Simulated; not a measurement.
A thermal frame of LiCl (rock salt), cell Li32Cl32, started from the crystal [in the run: it stayed crystalline; mean temperature 298 K (target 300 K); density 2.02 g/cm³, volume +3 % from the start crystal's], from MD with r2SCAN at 300 K. Computed with r2SCAN (plane waves, PAW).

| Property | Value |
|---|---|
| plane-wave cutoff | 500 eV |
| k-points | Γ only |
| Fermi-Dirac width | 0.026 eV |
| spin | not polarised; no spin-orbit coupling |

A check of the k-sampling: on the last frame of the same run a denser mesh moved the r2SCAN forces by 0.004 eV/Å rms, the static pressure by -0.16 GPa and the free energy by -4 meV/atom.

```yaml
crystal:
  lattice:
    - [10.37794, 0.00000, 0.00000]
    - [0.00000, 10.37794, 0.00000]
    - [0.00000, 0.00000, 10.37794]
  atoms:
    - { symbol: Li, position: [0.99396, 0.03650, 0.00862] }
    - { symbol: Li, position: [0.00251, 0.26414, 0.23918] }
    - { symbol: Li, position: [0.25129, 0.01933, 0.26005] }
    - { symbol: Li, position: [0.24896, 0.25300, 0.98442] }
    - { symbol: Cl, position: [0.25873, 0.01721, 0.99956] }
    - { symbol: Cl, position: [0.23280, 0.26538, 0.24568] }
    - { symbol: Cl, position: [0.01313, 0.01093, 0.25124] }
    - { symbol: Cl, position: [0.00637, 0.27306, 0.00156] }
    - { symbol: Li, position: [0.02027, 0.03927, 0.52002] }
    - { symbol: Li, position: [0.02559, 0.27504, 0.75686] }
    - { symbol: Li, position: [0.25736, 0.01691, 0.77956] }
    - { symbol: Li, position: [0.22881, 0.26849, 0.46801] }
    - { symbol: Cl, position: [0.27778, 0.00654, 0.49146] }
    - { symbol: Cl, position: [0.25223, 0.26070, 0.74237] }
    - { symbol: Cl, position: [0.00074, 0.03171, 0.76094] }
    - { symbol: Cl, position: [0.99632, 0.27311, 0.48542] }
    - { symbol: Li, position: [0.00208, 0.52937, 0.98822] }
    - { symbol: Li, position: [0.00241, 0.78229, 0.23168] }
    - { symbol: Li, position: [0.25489, 0.51588, 0.22335] }
    - { symbol: Li, position: [0.26264, 0.76636, 0.99198] }
    - { symbol: Cl, position: [0.26323, 0.51935, 0.98759] }
    - { symbol: Cl, position: [0.25051, 0.77344, 0.22401] }
    - { symbol: Cl, position: [0.00858, 0.53188, 0.25635] }
    - { symbol: Cl, position: [0.99654, 0.75742, 0.99983] }
    - { symbol: Li, position: [0.98175, 0.51997, 0.47759] }
    - { symbol: Li, position: [0.99909, 0.78307, 0.75516] }
    - { symbol: Li, position: [0.25056, 0.49950, 0.74282] }
    - { symbol: Li, position: [0.25451, 0.73756, 0.49961] }
    - { symbol: Cl, position: [0.28677, 0.51346, 0.48823] }
    - { symbol: Cl, position: [0.25030, 0.76478, 0.75781] }
    - { symbol: Cl, position: [0.99878, 0.52422, 0.75140] }
    - { symbol: Cl, position: [0.01112, 0.78682, 0.48708] }
    - { symbol: Li, position: [0.50639, 0.03287, 0.02003] }
    - { symbol: Li, position: [0.51925, 0.27529, 0.26338] }
    - { symbol: Li, position: [0.76770, 0.01351, 0.24413] }
    - { symbol: Li, position: [0.74852, 0.29216, 0.96296] }
    - { symbol: Cl, position: [0.74879, 0.01980, 0.99271] }
    - { symbol: Cl, position: [0.76400, 0.29089, 0.22792] }
    - { symbol: Cl, position: [0.50796, 0.02051, 0.23558] }
    - { symbol: Cl, position: [0.50572, 0.25723, 0.96108] }
    - { symbol: Li, position: [0.50930, 0.01780, 0.51484] }
    - { symbol: Li, position: [0.53716, 0.26381, 0.72627] }
    - { symbol: Li, position: [0.75469, 0.02241, 0.74300] }
    - { symbol: Li, position: [0.75644, 0.29853, 0.47017] }
    - { symbol: Cl, position: [0.75831, 0.01972, 0.48311] }
    - { symbol: Cl, position: [0.76685, 0.24977, 0.73300] }
    - { symbol: Cl, position: [0.49624, 0.01579, 0.74645] }
    - { symbol: Cl, position: [0.51756, 0.27669, 0.48721] }
    - { symbol: Li, position: [0.50305, 0.53961, 0.99810] }
    - { symbol: Li, position: [0.49411, 0.77150, 0.23457] }
    - { symbol: Li, position: [0.76181, 0.52670, 0.24735] }
    - { symbol: Li, position: [0.74519, 0.78641, 0.00398] }
    - { symbol: Cl, position: [0.76194, 0.53085, 0.00025] }
    - { symbol: Cl, position: [0.74317, 0.76872, 0.25556] }
    - { symbol: Cl, position: [0.50003, 0.49932, 0.24660] }
    - { symbol: Cl, position: [0.49584, 0.77667, 0.97710] }
    - { symbol: Li, position: [0.52126, 0.51824, 0.50762] }
    - { symbol: Li, position: [0.48757, 0.75859, 0.73341] }
    - { symbol: Li, position: [0.76084, 0.54515, 0.77354] }
    - { symbol: Li, position: [0.76291, 0.77494, 0.48605] }
    - { symbol: Cl, position: [0.77090, 0.52095, 0.50425] }
    - { symbol: Cl, position: [0.76966, 0.79351, 0.75857] }
    - { symbol: Cl, position: [0.52538, 0.52645, 0.74557] }
    - { symbol: Cl, position: [0.51009, 0.77397, 0.50153] }
```

Problem. Give the forces on atoms 15, 24, 30, 37, 42, 54 (eV/Å), the static pressure (no kinetic part), the Kohn-Sham gap at the supercell's Γ point.

Solution. 
```
atom              Fx Fy Fz
----  --------------------
Cl15   0.436 -0.199 -0.209
Cl24     0.118 0.458 0.010
Cl30  -0.151 -0.015 -0.423
Cl37     0.279 0.105 0.434
Li42   -0.216 -0.106 0.154
Cl54   0.047 -0.094 -0.442
```
- static pressure (no kinetic part) = -0.18 GPa
- Kohn-Sham gap at the supercell's Γ point = 6.66 eV
